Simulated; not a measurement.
**A computed series for MoSi2: response to strain**

Start from MoSi₂ (space group I4/mmm, No. 139; a = 3.1901 Å, c = 7.8220 Å; relaxed with 0.1 eV smearing). Axes: x, y, z lie along a, b, c of the conventional cell.

Strains are applied to the cell and any free atomic positions relax.

Level of theory: PBEsol (plane waves to 420 eV, PAW, no SOC).

Candidates:
(a) uniaxial strain ε_xx = +1.00 %
(b) uniaxial strain ε_xx = −1.50 %
(c) uniaxial strain ε_xx = +2.50 %
(d) uniaxial strain ε_xx = −0.50 %

Notes on the quantities. energy relative to the base: free energy F.

**Question.** Order them by energy relative to the base, highest first.

**Answer.** (c) uniaxial strain ε_xx = +2.50 % (+10 meV/atom), (b) uniaxial strain ε_xx = −1.50 % (+3.9 meV/atom), (a) uniaxial strain ε_xx = +1.00 % (+1.7 meV/atom), (d) uniaxial strain ε_xx = −0.50 % (+0.4 meV/atom)

Whether these cells are dynamically stable was not tested. The final runs are not spin-polarised.

The program is a quantum-chemistry and plane-wave code.
